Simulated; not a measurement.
Here is the system:

End structure of the (0001) surface of wurtzite AlN, Al-terminated, 2x2 with 3 OH on 4 top atoms (bottom of the slab: 3 H on 4 bottom sites):

```xyz
49
Lattice="6.2605 0.0000 0.0000 -3.1303 5.4218 0.0000 0.0000 0.0000 30.5000" Properties=species:S:1:pos:R:3 pbc="T T T"
N      1.5667     0.9027     9.2763
N      4.6938     0.9027     9.2758
N      0.0000     3.6164     9.2757
N      3.1302     3.6145     9.2729
Al    -0.0001     1.8074     9.8779
Al     3.1304     1.8834     9.8480
Al    -1.6311     4.4799     9.8483
Al     1.6310     4.4801     9.8486
N      0.0000     1.8073    11.7587
N      3.1303     1.8073    11.7587
N     -1.5651     4.5181    11.7587
N      1.5651     4.5181    11.7587
Al     1.5651     0.9036    12.3532
Al     4.6954     0.9036    12.3532
Al     0.0000     3.6145    12.3532
Al     3.1303     3.6145    12.3532
N      1.5624     0.9043    14.2472
N      4.6998     0.9020    14.2534
N      0.0004     3.6152    14.2516
N      3.1275     3.6148    14.2526
Al     0.0034     1.8101    14.8734
Al     3.1293     1.8061    14.8668
Al    -1.5682     4.5190    14.8714
Al     1.5653     4.5157    14.8818
N      0.0065     1.8166    16.7615
N      3.1319     1.8020    16.7577
N     -1.5736     4.5186    16.7669
N      1.5646     4.5136    16.7959
Al     1.5656     0.9060    17.4112
Al     4.7048     0.9242    17.3721
Al    -0.0241     3.6123    17.3945
Al     3.1433     3.5934    17.3944
N      1.5653     0.9090    19.2817
N      4.7263     0.9166    19.2625
N     -0.0244     3.6363    19.3085
N      3.1215     3.5812    19.3093
Al     0.0261     1.8148    19.9721
Al     3.1301     1.7562    19.9765
Al    -1.5997     4.5453    19.9832
Al     1.5637     4.5290    19.6292
H      1.5559     0.9089     8.2479
H      4.7046     0.9089     8.2475
H      0.0000     3.6040     8.2474
O     -0.0394     1.9823    21.6911
H      0.4408     1.3146    22.2052
O      3.1743     1.3922    21.6736
H      3.9629     1.7200    22.1445
O     -1.9220     4.5429    21.6822
H     -1.2442     4.9424    22.2515
```

Slab: 49 atoms, 14.2 Å thick at the start with caps and adatoms; k 3x3x1, smearing 0.025 eV, dipole-corrected; single point; no symmetry held, on the structure that PBE left; no spin, no spin-orbit, no U. It is one candidate, not shown to be the stable structure of the face.

Q: Predict the gap of the slab on its k-mesh from the program with HSE06, at the PBE geometry.

A: 3.12 eV

Q: Give the highest filled level below the top vacuum level at the level HSE06, at the PBE geometry.

A: 8.34 eV
